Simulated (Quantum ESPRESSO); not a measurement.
Input and output of a self-consistent single point for PbTiO3 (P1, 5 atoms in the cell) (Quantum ESPRESSO).

Computed with PBE, GBRV 1.5 ultrasoft (PBE) pseudopotentials (plane waves; Quantum ESPRESSO).

The change in words: atoms moved at random. Reference geometry:
```
CELL_PARAMETERS angstrom
      3.82824     0.00000     0.00000
      0.00000     3.82824     0.00000
      0.00000     0.00000     4.07364
ATOMIC_POSITIONS crystal
  Ti 0.50000 0.50000 0.53800
  Pb 0.00000 0.00000 0.00000
  O  0.50000 0.50000 0.11200
  O  0.00000 0.50000 0.61200
  O  0.50000 0.00000 0.61200
```

Reference input (self-consistent single point, DFT, PBE, plane waves, GBRV 1.5 ultrasoft (PBE) pseudopotentials): ecutwfc = 50 Ry; ecutrho = 400 Ry; occupations = smearing; smearing = fermi-dirac; degauss = 0.0036749 Ry; potentials = {Ti: ti_pbe_v1.4.uspp.F.UPF, Pb: pb_pbe_v1.uspp.F.UPF, O: o_pbe_v1.2.uspp.F.UPF}; K_POINTS = automatic 7 7 7 0 0 0; conv_thr = 1e-09 Ry; mixing_beta = 0.3. This run's input differs from it in these lines:

```diff
@@ -31,7 +31,7 @@
 ATOMIC_POSITIONS crystal
-Ti    0.5000000000    0.5000000000    0.5380000000
-Pb    0.0000000000    0.0000000000    0.0000000000
-O     0.5000000000    0.5000000000    0.1120000000
-O     0.0000000000    0.5000000000    0.6120000000
-O     0.5000000000    0.0000000000    0.6120000000
+Ti    0.5171510000    0.5086890000    0.5514280000
+Pb    0.0023650000   -0.0182410000   -0.0127510000
+O     0.4817220000    0.4959090000    0.1051160000
+O    -0.0070380000    0.5068040000    0.6254520000
+O     0.5058000000    0.0068390000    0.6047550000
 K_POINTS automatic
```

The program printed (abridged):

```
     Self-consistent Calculation

     iteration #  1     ecut=    50.00 Ry     beta= 0.30

     negative rho (up, down):  1.651E-02 0.000E+00

     total energy              =    -380.55682842 Ry
     estimated scf accuracy    <       1.01901558 Ry

     iteration #  2     ecut=    50.00 Ry     beta= 0.30

     negative rho (up, down):  1.602E-02 0.000E+00

     total energy              =    -380.66521321 Ry
     estimated scf accuracy    <       0.18268778 Ry

     iteration #  3     ecut=    50.00 Ry     beta= 0.30

     negative rho (up, down):  1.596E-02 0.000E+00

     total energy              =    -380.68735690 Ry
     estimated scf accuracy    <       0.03643598 Ry

   [... 9 blocks of this kind left out ...]

     iteration # 13     ecut=    50.00 Ry     beta= 0.30

     negative rho (up, down):  1.642E-02 0.000E+00

     total energy              =    -380.69042836 Ry
     estimated scf accuracy    <          3.9E-09 Ry

     iteration # 14     ecut=    50.00 Ry     beta= 0.30

     negative rho (up, down):  1.642E-02 0.000E+00
     End of self-consistent calculation

     Number of k-points >= 100: set verbosity='high' to print the bands.

     the Fermi energy is    12.3807 ev

!    total energy              =    -380.69042838 Ry
     estimated scf accuracy    <          3.2E-10 Ry
     smearing contrib. (-TS)   =      -0.00000000 Ry
     internal energy E=F+TS    =    -380.69042838 Ry

     convergence has been achieved in  14 iterations

     negative rho (up, down):  1.642E-02 0.000E+00

     Forces acting on atoms (cartesian axes, Ry/au):

     atom    1 type  1   force =    -0.03202511   -0.01374510   -0.04412642
     atom    2 type  2   force =     0.00645246    0.01949218    0.05084348
     atom    3 type  3   force =     0.01145829    0.00857378    0.00650157
     atom    4 type  3   force =     0.02667234   -0.00650487   -0.01662538
   [... lines left out ...]
     Total force =     0.087612     Total SCF correction =     0.000016
   [... lines left out ...]

     negative rho (up, down):  1.642E-02 0.000E+00
          total   stress  (Ry/bohr**3)                   (kbar)     P=      162.42
   0.00124948  -0.00000355   0.00003881          183.81       -0.52        5.71
  -0.00000355   0.00129098   0.00010872           -0.52      189.91       15.99
   0.00003881   0.00010872   0.00077189            5.71       15.99      113.55

   JOB DONE.
```

The run converged in 14 iterations. Against the reference run the free energy rises by 26.7 meV/atom, the pressure goes from 16.35 to 16.24 GPa, the largest force goes from 1.268 to 1.446 eV/Å and the gap on the mesh goes from 1.898 to 1.602 eV. The full log also holds: “c_bands:  1 eigenvalues not converged”.

The starting cell has typed, rounded lattice constants, without a prior relaxation at this level. Its lattice was rescaled by a random factor within 2.5 % of one. For this run, on top of that: atoms moved at random. Spin-orbit coupling is off. With a pressure of about 16 GPa the cell is away from its equilibrium volume at this level. Forces in this geometry exceed 1 eV/Å.

Cost on one core of a shared machine: roughly 3 min.
